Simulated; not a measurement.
The reference is GeSb$_{2}$Te$_{4}$ (space group R-3m, No. 166; a = 4.248 Å, c = 40.192 Å (hexagonal axes)). Axes: x lies along a and z along c of the hexagonal cell.

The values are results of PBE-D3(BJ) (plane waves to 420 eV, PAW, no SOC), not measurements.

The change: a pure shear with ε_xz = ε_zx = -0.0339, atoms relaxed at fixed cell.

Q: Predict the stress tensor and what it implies for the stiffness.

A: Stress of the strained cell less that of the base (GPa, compression positive):
```
   0.76    1.01    1.95
   1.01    0.09    0.90
   1.95    0.90    1.19
```

Then −Δσ/γ with γ = 2ε = -0.0678 gives secant stiffness values (nonlinear terms included at this strain): C55 ≈ 29 GPa.

As a check, the harmonic strain energy −½ V₀ Δσ:ε is 12 meV/atom; the computed energy rise is 15 meV/atom.

Stability against distortions was not tested. The D3 term's C6 switches between coordination references near this geometry, which can add small steps to energies.

The program is a first-principles code.
